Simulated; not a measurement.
The reference is a 10-atom supercell of Cs$_{2}$AgBiBr$_{6}$ (space group Fm-3m, No. 225) at its relaxed geometry.

```
Cs2AgBiBr6
1.0
   -5.59364     5.59364     0.00000
    0.00000    -5.59364     5.59364
    5.59364     5.59364     0.00000
Cs Ag Bi Br
2 1 1 6
Direct
  0.25000   0.50000   0.75000
  0.75000   0.50000   0.25000
  0.50000   0.00000   0.50000
  0.00000   0.00000   0.00000
  0.74608   0.00000   0.25392
  0.25392   0.00000   0.74608
  0.25392   0.00000   0.25392
  0.74608   0.00000   0.74608
  0.25392   0.50784   0.25392
  0.74608   0.49216   0.74608
```

Level of theory: PBEsol, no SOC.

Before the change:

| Property | Value |
|---|---|
| Mean distance from the defect site to its nearest host atoms | 5.37 bohr |
| Pressure | 0.0 GPa |

The change: one Bi atom is replaced by Br, atoms relaxed at fixed cell, starting from a slightly rattled geometry.

Tabulated Pauling electronegativity and covalent radius: Bi 2.02, 1.48 Å; Br 2.96, 1.20 Å.

### Question
Predict the new mean distance from the defect site to its nearest host atoms.

### Answer
The mean distance from the defect site to its nearest host atoms increases by 0.16 bohr to 5.53 bohr.

### Question
Estimate the effect on the largest displacement of a host atom from its site in the perfect cell.

### Answer
The largest displacement of a host atom from its site in the perfect cell comes out as 0.29 Å.

### Question
How does this affect the pressure?

### Answer
The pressure hardly moves (0.0 GPa against -0.1 GPa).

Other magnetic orders, which the real material may have, were not ruled out. In so small a cell the defect repeats every few ångströms: this is an ordered compound, not a dilute defect. Starting moments died away, wholly or in part, for Br on a Bi site (antisite); another magnetic solution may exist. The defect cell is spin-polarised and ends with 0.0 μB.
